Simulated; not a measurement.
The program is run on Zn2SrSb2 (P-3m1, 5 atoms in the cell), and the run fails. The aim is a self-consistent single point with DFT, revPBE, plane waves, default PAW files made with PBE.

Input as run:

Input:
```yaml
# Sr(ZnSb)2
crystal:
  lattice:
    - [4.40190000, 0.00000000, 0.00000000]
    - [-2.20095000, 3.81215700, 0.00000000]
    - [0.00000000, 0.00000000, 7.54779100]
  atoms:
    - { symbol: Zn, position_ang: [-0.00000220, 2.54143927, 4.76341090] }
    - { symbol: Zn, position_ang: [2.20095220, 1.27071773, 2.78438010] }
    - { symbol: Sr, position_ang: [0.00000000, 0.00000000, 0.00000000] }
    - { symbol: Sb, position_ang: [-0.00000220, 2.54143927, 2.02884622] }
    - { symbol: Sb, position_ang: [2.20095220, 1.27071773, 5.51894478] }
basis:
  ecutwfc: 60
kpoints:
  mp_grid: { grid: [7, 7, 4] }
hamiltonian:
  xc: revpbe
  pseudopotentials: { kind: paw }
scf:
  occupations: { method: fermi_dirac, width: 0.1 }
output:
  forces: true
  eigenvalues: true
  stress: true
```

Output (repeated stretches shortened):

```
SCF iter   1: F=—  HF=-22139.567679 eV  |F-HF|=—  |Δ(HF+E_count)|=         —  Δρ=1.63e0  dr2=2.90e3  ethr=1.77e-3  ⟨swp⟩=1.0  Hψ=3748  notcnv=0
all-band conjugate gradients solve this SCF's bands
preconditioner: auto → LDOS
SCF iter   2: F=—  HF=-21043.366779 eV  |F-HF|=—  |Δ(HF+E_count)|=    1.10e3  Δρ=3.05e-1  dr2=1.32e2  ethr=1.77e-3  ⟨swp⟩=10.5  Hψ=11473  notcnv=0
   [... lines left out ...]
SCF iter  17: F=—  HF=-20904.896383 eV  |F-HF|=—  |Δ(HF+E_count)|=   3.22e-6  Δρ=3.90e-5  dr2=2.36e-6  ethr=8.52e-9  ⟨swp⟩=1.0  Hψ=1214  notcnv=0  defer=73
SCF iter  18: F=—  HF=-20904.896383 eV  |F-HF|=—  |Δ(HF+E_count)|=   5.83e-7  Δρ=8.84e-6  dr2=1.22e-7  ethr=3.70e-9  ⟨swp⟩=1.0  Hψ=1212  notcnv=0  defer=73
SCF iter  19: F=-20904.896383 eV  HF=-20904.896383 eV  |F-HF|=9.90e-10  |Δ(HF+E_count)|=   2.94e-8  Δρ=9.61e-7  dr2=1.46e-9  ethr=1.56e-10  ⟨swp⟩=7.9  Hψ=3802  notcnv=0
Error: refused after 19 iterations: one_centre_occupation = 4.37e0 (threshold 2.00e0); read on the Zn atom at site 1 (counted from 0), in its partial waves of l = 0. The loop had accepted its state. The figure is how many electrons the atom's PAW partial-wave expansion lays in one spin orbital inside its sphere. Of a state that the partial waves describe, at an atom whose sphere does not reach far into another's, it is at most what a level can hold: about one, and more with the corrected tetrahedra; the threshold leaves room over one. Most likely the run has filled a ghost state, a level that the dataset's projectors bind and the atom lacks (a dataset that is sound under one [...]
```

**Question.** What caused this, and what should be changed?

**Answer.** The fault is this: a cutoff meant in Ry typed as a bare number, read as eV. A bare number is read in the key's own unit, and eV, Ry (13.6 eV) and Ha (27.2 eV) lie far apart, so the setting ends up far from the one that was meant. To fix it, convert the value to the unit that the key expects. The run ended without a result after 19 iterations.

An input that runs soundly differs in these lines (not the only fix; some lines may just follow from the change or write a value another way):
```diff
-basis:
-  ecutwfc: 60
```

With that input, the run converged in 9 iterations: free energy E − TS (on the zero of these files) -23178.3418 eV; Fermi level (on the code's own zero) 9.77 eV; pressure 6.65 GPa; largest force (vector length) 0.218 eV/Å (DFT, revPBE, plane waves, default PAW files made with PBE).

On the sound input: the starting cell comes from a database of published, mostly measured structures (it also holds non-ambient and calculated ones), without a prior relaxation at this level. Its lattice was rescaled by a random factor within 2.5 % of one. Spin-orbit coupling is off. With a pressure of about 7 GPa the cell is away from its equilibrium volume at this level. The program's pressure includes its estimate of the finite-basis (Pulay) stress. The run gives no clean gap (levels at the Fermi energy touch, overlap or are partly filled at this smearing), which alone does not show that the compound is a metal.
